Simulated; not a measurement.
We consider Mn3Ge (Fm-3m, No. 225; start mp-865027), described by PBEsol (plane waves, PAW).

Run with plane-wave cutoff 500 eV, 12×12×12 k mesh, Fermi–Dirac smearing 0.05 eV, ferrimagnetic start (Mn1 and Mn2 antiparallel to Mn3), scalar-relativistic PAW data made under PBE.

Cell (relaxed at this level):

```cif
data_GeMn3
_chemical_formula_sum 'Mn3 Ge1'
_space_group_name_H-M_alt 'P 1'
_space_group_IT_number 1
_cell_length_a 4.00868
_cell_length_b 4.00868
_cell_length_c 4.00868
_cell_angle_alpha 60.000
_cell_angle_beta 60.000
_cell_angle_gamma 60.000
loop_
_space_group_symop_operation_xyz
  'x, y, z'
loop_
_atom_site_label
_atom_site_type_symbol
_atom_site_fract_x
_atom_site_fract_y
_atom_site_fract_z
_atom_site_occupancy
Mn1 Mn 0.25000 0.25000 0.25000 1
Mn2 Mn 0.75000 0.75000 0.75000 1
Mn3 Mn 0.50000 0.50000 0.50000 1
Ge1 Ge 0.00000 0.00000 0.00000 1
```

Q: Estimate the magnetic moment (largest site, within a sphere) that the calculation returns.

A: 
- magnetic moment (largest site, within a sphere): 2.47 μB

The run finds no gap.

Note: the magnetic order was assumed, not searched for or taken from measurement; the relaxation could not lower the start's symmetry, so the cell can be a saddle point above a distorted one.

Moments are spin moments.

The computed numbers hold no vibrational or temperature effects.

A start named mp-… is a Materials Project structure, which can be a computed phase never made.
